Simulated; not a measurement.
Surface energy of the (112) surface of TiAl3 in its 1x1 cell (cut with top plane 3 Al + Ti, bottom plane 3 Al + Ti), outermost plane spacing 2.30 Å in the ideal cut, worked from total energies, which count from the potentials' own zero.

Computed with PBE (plane waves to 420 eV, PAW).

Model: 24-atom slab, Al18Ti6, 11.5 Å thick at the start, 8x7x1 mesh, Fermi-Dirac 0.1 eV, dipole correction, all atoms relaxed; start symmetry kept, larger cells not searched; no spin, no spin-orbit, no U.

| quantity | value |
|---|---|
| slab, Al18Ti6 | -24677.3554 eV |
| bulk cell, Al3Ti, on the slab's in-plane mesh | -4113.7612 eV |
| area of one face | 27.719 Å² |

What surface energy follows, as the mean over the slab's two faces?

the slab holds N = 6 bulk cells, so E(slab) − N·E(bulk) = 5.212 eV. Divided by 2A = 55.44 Å² this is 94.0 meV/Å², and with 1 eV/Å² = 16.02 J/m², γ = 1.51 J/m².
